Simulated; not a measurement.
## CsSrF3, pressure series

Take CsSrF₃ in the cubic perovskite structure (space group Pm-3m, No. 221; a cell from a computed database, its experimental status unchecked) as the base.

```
CsSrF3
1.0
    4.76487     0.00000     0.00000
    0.00000     4.76487     0.00000
    0.00000     0.00000     4.76487
Cs Sr F
1 1 3
Cartesian
  0.00000   0.00000   0.00000
  2.38244   2.38244   2.38244
  0.00000   2.38244   2.38244
  2.38244   0.00000   2.38244
  2.38244   2.38244   0.00000
```

Cell and atoms are relaxed at each pressure.

The values are results of plane-wave PAW DFT at the r2SCAN level (unnamed code 500 eV), spin-orbit coupling left out, earlier PAW set, not measurements.

```tsv
pressure (GPa)	volume per atom (Å³/atom)
-2	22.749
-1	?
0	21.636
0.3	21.491
0.7	21.309
1.5	20.971
3	20.405
5	19.768
7.5	19.100
```

**Question.** Fit the third-order Birch–Murnaghan form P(V) = (3B₀/2)[(V₀/V)^(7/3) − (V₀/V)^(5/3)]·[1 + (3/4)(B₀′ − 4)((V₀/V)^(2/3) − 1)] (squares taken in P) to the rows shown and predict the withheld row.

**Answer.** Least squares on the printed values gives V₀ = 21.633 Å³/atom, B₀ = 44.7 GPa, B₀′ = 4.7; this predicts 22.151 Å³/atom, and the run gives 22.157 Å³/atom, 0.006 higher.

Load acts through the strain it causes; cell and atoms are relaxed under it. Stability against distortions was not tested. No other phases were tried under pressure. Many cubic perovskites are stable only at high temperature; tilts and polar distortions were not tested.
